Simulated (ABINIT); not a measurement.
**Short convergence ladders for Ge (diamond structure with one atom displaced, which lowers the symmetry to R-3m; 2 atoms in the cell)**

```xyz
2
Lattice="0.0000 2.8431 2.8431 2.8431 0.0000 2.8431 2.8431 2.8431 0.0000" Properties=species:S:1:pos:R:3 pbc="T T T"
Ge     0.0289     0.0289     0.0289
Ge     1.4216     1.4216     1.4216
```

Base method: PBE, norm-conserving pseudopotentials (PseudoDojo nc-sr-05 PBE standard) (plane waves; ABINIT 10.0.3).

Base settings: pseudos = [Ge.upf]; ecut = 39 Ha; occopt = 3; tsmear = 0.01 eV; ngkpt = 3 3 3; nshiftk = 1; shiftk = 0 0 0; potentials = PseudoDojo nc-sr-05 PBE standard; nband = 19; kptopt = 2.

The count of work is k-points × plane waves × bands × iterations; it is no time. Core times come from one kind of shared machine, to one figure; runs under 30 s give none.

**The k-point mesh**

Only quantities that move along the ladder and can be compared are tabulated.

```csv
ngkpt,free energy less the last step's (meV/atom),pressure (GPa),largest difference of a force vector from the last step's (eV/Å),count of work / last,core time / last (rough)
2 2 2,1431.98,17.11,1.017,0.025,–
3 3 3,372.22,5.76,0.101,0.062,0.07
4 4 4,121.57,3.95,0.141,0.15,0.1
6 6 6,16.54,2.91,0.027,0.40,0.4
8 8 8,0.00,2.76,0.000,1.0,1
```

Coarsest ngkpt that holds the pressure within 1 GPa of the last step, with all finer ones: 6 6 6, at 0.40 of the last step's count of work and about 0.4 of the last step's time; the step before is off by 1.2 GPa.

Coarsest ngkpt that holds the forces within 0.02 eV/Å: not settled: the last two steps still differ by 0.027 eV/Å, over half the tolerance, so the ladder does not show it.

Coarsest ngkpt that holds the free energy within 5 meV/atom: not settled: the last two steps still differ by 17 meV/atom, over half the tolerance, so the ladder does not show it.

**The SCF threshold**

In this ladder: tolvrs = default.

The mesh stays at the base's, so the ladder's end is converged at best in this setting alone.

Only quantities that move along the ladder and can be compared are tabulated.

```csv
toldfe,pressure (GPa),largest difference of a force vector from the last step's (eV/Å),count of work / last
0.0037 Ha,6.29,0.036,0.19
3.7e-05 Ha,5.82,0.005,0.26
3.7e-07 Ha,5.75,0.000,0.32
3.7e-14 Ha,5.76,0.000,1.0
```

Coarsest toldfe that holds the forces within 0.02 eV/Å of the last step, with all finer ones: 3.7e-05 Ha, at 0.26 of the last step's count of work; the step before is off by 0.036 eV/Å.

Coarsest toldfe that holds the pressure within 0.05 GPa of the last step, with all finer ones: 3.7e-07 Ha, at 0.32 of the last step's count of work; the step before is off by 0.06 GPa.

On the base run: the starting cell has typed, rounded lattice constants, without a prior relaxation at this level. Its lattice was rescaled by up to half a per cent. One atom was moved a little off its site on purpose. The base run's pressure of about 6 GPa comes only in part from a cell smaller than its equilibrium volume at this level: on the 8 8 8 mesh it is 2.76 GPa, and the rest is an error of the coarse mesh. Without a gap this mesh is coarse (it stands for a supercell whose shortest vector is 12 Å).
